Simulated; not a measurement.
CdSe, response to strain

Base system: CdSe in the zinc blende structure (space group F-43m, No. 216; a = 6.082 Å). Axes: x, y, z lie along the cube axes.

Strains are applied to the cell and any free atomic positions relax; under biaxial strain the out-of-plane vector relaxes too.

Calculations: DFT with PBEsol, PAW potentials and a 420 eV plane-wave cutoff, without spin-orbit coupling.

Candidates:
(a) biaxial strain −1.42 %, plane normal [110], relaxed out of plane
(b) isotropic strain −0.30 %
(c) isotropic strain +1.46 %

Base values:

The band gap comes out as 0.48 eV.

Question: Order them by band gap, highest first.

Answer: (b) isotropic strain −0.30 % (0.50 eV), (a) biaxial strain −1.42 %, plane normal [110], relaxed out of plane (0.45 eV), (c) isotropic strain +1.46 % (0.40 eV)

No phonon test of stability was made.
